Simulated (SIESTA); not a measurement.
Input and output of a relaxation of cell and atoms for Li₂S (Fm-3m, 3 atoms in the cell) (SIESTA).

Computed with GGA PBE, numerical atomic orbitals DZP, PseudoDojo PBE standard norm-conserving potentials (rewritten from UPF to PSML) in SIESTA.

```
CELL_PARAMETERS angstrom
      0.00000     2.83517     2.83517
      2.83517     0.00000     2.83517
      2.83517     2.83517     0.00000
ATOMIC_POSITIONS crystal
  Li 0.75000 0.75000 0.75000
  Li 0.25000 0.25000 0.25000
  S  0.00000 0.00000 0.00000
```

Reference input (self-consistent single point, DFT, GGA PBE, numerical atomic orbitals DZP, PseudoDojo PBE standard norm-conserving potentials (rewritten from UPF to PSML)): XC.functional = GGA; XC.authors = PBE; potentials = PseudoDojo PBE standard; PAO.BasisSize = DZP; PAO.EnergyShift = 0.01 Ry; MeshCutoff = 300 Ry; kgrid.MonkhorstPack = 7 7 7; OccupationFunction = FD; ElectronicTemperature = 20 meV; PAO.Polarization.NonPerturbative = true; MaxSCFIterations = 150; SCF.Mixer.Method = Pulay. This run's input differs from it in these lines:

```diff
@@ -43,2 +43,7 @@
 Diag.ParallelOverK           true
+MD.TypeOfRun                 Broyden
+MD.Steps                     40
+MD.MaxForceTol               0.02 eV/Ang
+MD.VariableCell              true
+MD.MaxStressTol              0.05 GPa
 WriteForces                  true
```

Output (repeated stretches shortened):

```
        iscf     Eharris(eV)        E_KS(eV)     FreeEng(eV)     dDmax    Ef(eV) dHmax(eV)
   scf:    1     -691.168208     -694.935605     -694.935605  0.774691 -6.514197  0.690419
   scf:    2     -694.946723     -694.941335     -694.941335  0.005733 -6.551809  0.556011
   scf:    3     -694.953915     -694.950929     -694.950929  0.027192 -6.728861  0.075839
   scf:    4     -694.951758     -694.951435     -694.951435  0.013265 -6.797386  0.021494
   scf:    5     -694.951390     -694.951421     -694.951421  0.001109 -6.786158  0.014633
   scf:    6     -694.951450     -694.951440     -694.951440  0.001906 -6.780162  0.000580
   scf:    7     -694.951440     -694.951440     -694.951440  0.000011 -6.780086  0.000369
mix: Pulay -- inversion failed, > SVD [rank/size] 3 / 6
   scf:    8     -694.951440     -694.951440     -694.951440  0.000093 -6.780395  0.000079
mix: Pulay -- inversion failed, > SVD [rank/size] 3 / 7
   scf:    9     -694.951440     -694.951440     -694.951440  0.000008 -6.780396  0.000072
SCF Convergence by DM+H criterion
max |DM_out - DM_in|         :     0.0000082320
max |H_out - H_in|      (eV) :     0.0000718316
SCF cycle converged after 9 iterations

Using DM_out to compute the final energy and forces

siesta: E_KS(eV) =             -694.9514

siesta: E_KS - E_eggbox =      -694.9514

siesta: Atomic forces (eV/Ang):
     1   -0.000509   -0.000509   -0.000509
     2    0.000509    0.000509    0.000509
     3   -0.000000   -0.000000   -0.000000
   Tot    0.000000    0.000000    0.000000
   Max    0.000509
   Res    0.000415    sqrt( Sum f_i^2 / 3N )
   Max    0.000509    constrained

Stress tensor Voigt[x,y,z,yz,xz,xy] (kbar):      -14.35      -14.35      -14.35       -0.35       -0.35       -0.35
(Free)E + p*V (eV/cell)     -694.5432
Target enthalpy (eV/cell)     -694.9514

   [... lines left out ...]
siesta: Pressure (static):         14.35075474  kBar
siesta: Pressure (total):         14.35075474  kBar
No target stress found, assuming hydrostatic MD.TargetPressure.
Target stress (kBar)
outcell: Cell volume (Ang**3)        :     47.1126
        iscf     Eharris(eV)        E_KS(eV)     FreeEng(eV)     dDmax    Ef(eV) dHmax(eV)
siesta: Pressure (static):         -0.37941640  kBar
siesta: Pressure (total):         -0.37941640  kBar
outcell: Cell volume (Ang**3)        :     47.1126
siesta: FreeEng =      -694.957815
   [... lines left out ...]
               3dxy    3dyz    3dz2    3dxz    3dx2-y2
   3  6.379   1.543   0.120   1.599   1.599   1.599  -0.035  -0.035  -0.035
              0.004   0.004   0.006   0.004   0.006

mulliken: Qtot =       12.000

Mulliken Atomic Populations:
Atom #   charge [q] valence [e]  Species
     1     0.189261    2.810739  Li
     2     0.189261    2.810739  Li
     3    -0.378521    6.378521  S
 Total    -0.000000
```

The run converged. 

Summary of the result:
- Free energy E − TS: -694.9578 eV
- Top of the valence band (on the code's own zero): -8.27 eV
- Gap on the k-point mesh: 3.62 eV
- Pressure: -0.04 GPa
- Final cell: a = 4.055 Å, b = 4.055 Å, c = 4.055 Å, α = 59.96°, β = 59.96°, γ = 59.96° (the slight shear away from the cubic Fm-3m lattice is a numerical artefact, not a real distortion)
- Final volume per atom: 15.70 Å³
- Relaxation steps: 5

The starting cell comes from a database of computed structures (which also holds hypothetical and non-ambient phases and stackings), without a prior relaxation at this level. Values carry the incompleteness of an atom-centred basis.

Cost on one core of a shared machine: roughly 50 s.
